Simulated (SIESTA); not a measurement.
## A self-consistent single point of SrAlGeH (P3m1, 4 atoms in the cell) with SIESTA

Computed with GGA PBEsol, numerical atomic orbitals DZP, PseudoDojo PBEsol standard norm-conserving potentials (rewritten from UPF to PSML) (SIESTA).

This input was run:

```
# files in the folder: Sr.psml Al.psml Ge.psml H.psml (PseudoDojo PBEsol standard)
SystemName  SrAlGeH
SystemLabel SrAlGeH

NumberOfAtoms                4
NumberOfSpecies              4
%block ChemicalSpeciesLabel
  1 38 Sr
  2 13 Al
  3 32 Ge
  4 1 H
%endblock ChemicalSpeciesLabel
LatticeConstant              1.0 Bohr
%block LatticeVectors
     8.061174805    0.000000000    0.000000000
    -4.030587403    6.981183097    0.000000000
     0.000000000    0.000000000    9.386779887
%endblock LatticeVectors
AtomicCoordinatesFormat      Fractional
%block AtomicCoordinatesAndAtomicSpecies
     0.333333000    0.666667000    0.004600000  1
     0.000000000    0.000000000    0.458050000  2
     0.666667000    0.333333000    0.561300000  3
     0.000000000    0.000000000    0.105250000  4
%endblock AtomicCoordinatesAndAtomicSpecies

XC.functional                GGA
XC.authors                   PBEsol
PAO.BasisSize                DZP
PAO.EnergyShift              0.01 Ry
MeshCutoff                   400 Ry
%block kgrid.MonkhorstPack
    5   0   0  0.0
    0   5   0  0.0
    0   0   4  0.0
%endblock kgrid.MonkhorstPack
OccupationFunction           FD
ElectronicTemperature        116.05 K

MaxSCFIterations             150
SCF.Mixer.Method             Pulay
SCF.Mixer.Weight             0.25
SCF.Mixer.History            6
SCF.DM.Tolerance             1.0E-05
Diag.ParallelOverK           true
WriteForces                  true
```

The program printed (abridged):

```
reinit: Reading from file input.fdf

reinit: System Name: SrAlGeH
reinit: System Label: SrAlGeH

coor:   Atomic-coordinates input format  =     Fractional

siesta: Atomic coordinates (Bohr) and species
siesta:     -0.00000   4.65412   0.04318  1        1
siesta:      0.00000   0.00000   4.29961  2        2
siesta:      4.03059   2.32706   5.26880  3        3
siesta:      0.00000   0.00000   0.98796  4        4

siesta: System type = bulk

initatomlists: Number of atoms, orbitals, and projectors:      4    45    59

siesta: ******************** Simulation parameters ****************************
redata: Spin configuration                          = none
redata: Time-Reversal Symmetry                      = T
redata: Number of Atomic Species                    =        4
redata: Mesh Cutoff                                 =   400.0000 Ry
redata: Net charge of the system                    =     0.0000 |e|
redata: Min. number of SCF Iter                     =        0
redata: Max. number of SCF Iter                     =      150
redata: SCF convergence failure will abort job
redata: SCF mix quantity                            = Hamiltonian
redata: Mix DM or H after convergence               =   F
redata: Recompute H after scf cycle                 =   F
redata: Mix DM in first SCF step                    =   T
redata: No kicks to SCF
redata: DM Mixing Weight for Kicks                  =     0.5000
redata: Require Harris convergence for SCF          =   F
redata: Harris energy tolerance for SCF             =     0.000100 eV
redata: Require DM convergence for SCF              =   T
redata: DM tolerance for SCF                        =     0.000010
redata: Require EDM convergence for SCF             =   F
redata: EDM tolerance for SCF                       =     0.001000 eV
redata: Require H convergence for SCF               =   T
redata: Hamiltonian tolerance for SCF               =     0.001000 eV
redata: Require (free) Energy convergence for SCF   =   F
redata: (free) Energy tolerance for SCF             =     0.000100 eV
redata: Using DFT-D3 dispersion                     =   F
redata: Using Saved Data (generic)                  =   F
redata: Method of Calculation                       = Diagonalization
redata: Electronic Temperature                      =   116.0500 K
redata: Number of TDED substeps                     =        3
redata: Dynamics option                             = Single-point calculation
redata: Save all siesta data in one NC              =   F
redata: ***********************************************************************

%block SCF.Mixers
  Pulay
%endblock SCF.Mixers

%block SCF.Mixer.Pulay
  # Mixing method
  method pulay
  variant stable

  # Mixing options
  weight 0.2500
  weight.linear 0.2500
  history 6
%endblock SCF.Mixer.Pulay

DM_history_depth set to one: no extrapolation allowed by default for geometry relaxation
Size of DM history Fstack: 1
Total number of electrons:    28.000000
Total ionic charge:    28.000000

* ProcessorY, Blocksize:    1  46

* Orbital distribution balance (max,min):    45    45

k-point displ. along   3 input, could be:     0.00    0.50
 Kpoints in:           60 . Kpoints trimmed:           53

siesta: k-grid: Number of k-points = 53
siesta: k-points from Monkhorst-Pack grid
siesta: k-cutoff (effective) =     9.935 Ang
siesta: k-point supercell and displacements
siesta: k-grid:     5     0     0      0.000
siesta: k-grid:     0     5     0      0.000
siesta: k-grid:     0     0     4      0.000

diag: Algorithm                                     = D&C
diag: Parallel over k                               =   F
diag: Use parallel 2D distribution                  =   F
diag: Parallel block-size                           = 46
diag: Parallel distribution                         =     1 x     1
diag: Used triangular part                          = Lower
diag: Absolute tolerance                            =  0.100E-15
diag: Orthogonalization factor                      =  0.100E-05
diag: Memory factor                                 =  1.0000

superc: Internal auxiliary supercell:     7 x     7 x     5  =     245
superc: Number of atoms, orbitals, and projectors:    980  11025  14455

                        Single-point calculation

superc: Internal auxiliary supercell:     7 x     7 x     5  =     245
superc: Number of atoms, orbitals, and projectors:    980  11025  14455

outcell: Unit cell vectors (Ang):
        4.265790    0.000000    0.000000
       -2.132895    3.694283    0.000000
        0.000000    0.000000    4.967270

outcell: Cell vector modules (Ang)   :    4.265790    4.265790    4.967270
outcell: Cell angles (23,13,12) (deg):     90.0000     90.0000    120.0000
outcell: Cell volume (Ang**3)        :     78.2794
new_DM -- step:     1
Initializing Density Matrix...

Attempting to read DM from file... Failed...
DM filled with atomic data:

InitMesh: MESH = 48 x 48 x 60 = 138240
InitMesh: Mesh cutoff (required, used) =   400.000   403.245 Ry

stepf: Fermi-Dirac step function

        iscf     Eharris(eV)        E_KS(eV)     FreeEng(eV)     dDmax    Ef(eV) dHmax(eV)
   scf:    1    -3429.507770    -3435.459268    -3435.459268  1.649241 -4.080673  3.391745
   scf:    2    -3435.918584    -3435.698831    -3435.698831  0.071610 -4.262198  2.166686
   scf:    3    -3435.946844    -3435.845624    -3435.845624  0.109383 -4.330740  0.348230
   scf:    4    -3435.848308    -3435.847282    -3435.847282  0.012411 -4.502607  0.102886
   scf:    5    -3435.847512    -3435.847436    -3435.847436  0.002620 -4.480240  0.040067
   scf:    6    -3435.847465    -3435.847452    -3435.847452  0.001590 -4.494858  0.007019
   scf:    7    -3435.847455    -3435.847454    -3435.847454  0.000360 -4.491403  0.002504
   scf:    8    -3435.847454    -3435.847454    -3435.847454  0.000179 -4.489526  0.000191
   scf:    9    -3435.847454    -3435.847454    -3435.847454  0.000012 -4.489506  0.000084
   scf:   10    -3435.847454    -3435.847454    -3435.847454  0.000007 -4.489475  0.000044

SCF Convergence by DM+H criterion
max |DM_out - DM_in|         :     0.0000071503
max |H_out - H_in|      (eV) :     0.0000437174
SCF cycle converged after 10 iterations

Using DM_out to compute the final energy and forces

siesta: E_KS(eV) =            -3435.8475

siesta: E_KS - E_eggbox =     -3435.8475

siesta: Atomic forces (eV/Ang):
     1    0.000023   -0.000014    0.038696
     2   -0.000103    0.000059    0.102772
     3    0.000089   -0.000050   -0.170996
     4   -0.000009    0.000005    0.033569
   Tot   -0.000000    0.000000    0.004041
   Max    0.170996
   Res    0.059460    sqrt( Sum f_i^2 / 3N )
   Max    0.170996    constrained

Stress tensor Voigt[x,y,z,yz,xz,xy] (kbar):      -15.99      -15.88      -14.77        0.00       -0.00        0.10
(Free)E + p*V (eV/cell)    -3435.0879
Target enthalpy (eV/cell)    -3435.8475

siesta: Program's energy decomposition (eV):
siesta: Ebs     =      -585.516705
siesta: Eions   =      4339.054496
siesta: Ena     =       760.662012
siesta: Ekin    =      2109.049930
siesta: Enl     =     -1134.232951
siesta: Eso     =         0.000000
siesta: Edftu   =         0.000000
siesta: DEna    =        19.521668
siesta: DUscf   =         1.050866
siesta: DUext   =         0.000000
siesta: Ex      =      -795.646536
siesta: Ec      =       -57.197947
siesta: Exc     =      -852.844482
siesta: Eharris =     -3435.847454
siesta: Etot    =     -3435.847454
siesta: FreeEng =     -3435.847454

siesta: Atomic forces (eV/Ang):
siesta:      1    0.000023   -0.000014    0.038696
siesta:      2   -0.000103    0.000059    0.102772
siesta:      3    0.000089   -0.000050   -0.170996
siesta:      4   -0.000009    0.000005    0.033569
siesta: ----------------------------------------
siesta:    Tot   -0.000000    0.000000    0.004041

siesta: Stress tensor (static) (eV/Ang**3):
siesta:    -0.009982    0.000063   -0.000001
siesta:     0.000063   -0.009910    0.000001
siesta:    -0.000001    0.000001   -0.009217

siesta: Cell volume =         78.279384 Ang**3

siesta: Pressure (static):
siesta:                Solid            Molecule  Units
siesta:           0.00010568          0.00011635  Ry/Bohr**3
siesta:           0.00970320          0.01068288  eV/Ang**3
siesta:          15.54624812         17.11585577  kBar
```

The run converged in 10 iterations.

The starting cell comes from a database of computed structures (which also holds hypothetical and non-ambient phases and stackings), without a prior relaxation at this level. Values carry the incompleteness of an atom-centred basis.
